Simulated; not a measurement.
Given:

```yaml
crystal:
  lattice:
    - [3.63033, 0.00000, 0.00000]
    - [-1.81516, 3.14395, 0.00000]
    - [0.00000, 0.00000, 5.87901]
  atoms:
    - { symbol: Hf, position: [0.00000, 0.00000, 0.00000] }
    - { symbol: S, position: [0.33333, 0.66667, 0.24519] }
    - { symbol: S, position: [0.66667, 0.33333, 0.75481] }
```

No spin polarisation.

Electron doping at 1.0×10^21 cm⁻³ (0.0671 per cell), with a uniform compensating background at fixed cell and a 300 K Fermi–Dirac width.

Computed with plane-wave PAW DFT at the r2SCAN+rVV10 level (unnamed code 500 eV), spin-orbit coupling left out. Γ-centred 19×19×10 mesh, Fermi–Dirac width 0.0259 eV.

Task: What is the computed Fermi level relative to the doped band's edge (positive inside the band; to 0.05 eV)?

Result: +0.15 eV.

Task: What gap between the host's bands does the calculation give?

Result: 1.33 eV.

Carriers are added with a uniform compensating background; total energy and stress of such cells depend on the potential's zero and are not compared; many-body gap narrowing is missing at this level. With Hf present, leaving out spin-orbit coupling can change the band edges. Stability against distortions was not tested. The cell was made from HfS₂ in the CdI2 type structure (space group P-3m1, No. 164; layered, stacked along the Cartesian z axis) by this change: electrons 1.0×10^21 cm⁻³.
